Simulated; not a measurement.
# Se: response to strain

Consider Se (space group P3_121, No. 152; made of chains).

```yaml
crystal:
  lattice:
    - [4.52940, 0.00000, 0.00000]
    - [-2.26470, 3.92257, 0.00000]
    - [0.00000, 0.00000, 5.04244]
  atoms:
    - { symbol: Se, position: [0.21841, 0.00000, 0.83333] }
    - { symbol: Se, position: [0.00000, 0.21841, 0.16667] }
    - { symbol: Se, position: [0.78159, 0.78159, 0.50000] }
```

Cartesian axes are those of the cell as printed.

Strains are applied to the cell and any free atomic positions relax; under biaxial strain the out-of-plane vector relaxes too; under stress the whole cell relaxes.

The values are results of an electronic-structure code, PBE, PAW, cutoff 420 eV, without spin-orbit coupling, earlier PAW set, not measurements.

```csv
change,smallest direct gap,band gap,width of the top valence band
base,1.23 eV,1.04 eV,1.28 eV
"biaxial strain +0.93 %, plane normal [001], relaxed out of plane",1.28 eV,1.09 eV,1.21 eV
"biaxial strain +3.40 %, plane normal [001], relaxed out of plane",1.42 eV,1.21 eV,1.03 eV
isotropic strain −1.55 %,1.32 eV,1.09 eV,1.46 eV
isotropic strain −0.33 %,1.25 eV,1.05 eV,1.32 eV
isotropic strain +4.95 %,0.90 eV,0.76 eV,0.91 eV
uniaxial strain ε_zz = +1.90 %,1.05 eV,0.89 eV,1.24 eV
tensor shear ε_xy = −0.41 %,1.33 eV,1.20 eV,–
tensor shear ε_yz = −0.76 %,1.24 eV,1.02 eV,–
"uniaxial stress, 0.5 GPa tension along z",1.10 eV,0.93 eV,1.34 eV
```

Beyond what the load breaks, stability against distortions was not tested. No dispersion term is included, though the crystal is made of layers, chains or molecules, so its spacings can come out too wide.
